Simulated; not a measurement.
The parent structure is Mo in the bcc (W type) structure (space group Im-3m, No. 229; a = 3.161 Å; relaxed with 0.1 eV smearing). Axes: x, y, z lie along the cube axes.

Calculations: PBE (PAW; 420 eV plane waves; no SOC), earlier PAW set.

Before the change:

```
Property    Value
--------  -------
Pressure  0.0 GPa
```

The change: uniaxial strain ε_zz = −0.75 %, all other strain components held at zero, atoms relaxed at fixed cell.

Q: How does this affect the pressure and energy relative to the base?

A: The pressure (mean of the normal stresses, compression positive) goes from zero to 2.0 GPa; the energy grows by 1.3 meV/atom.

Stability against distortions was not tested. All final runs are without spin polarisation.
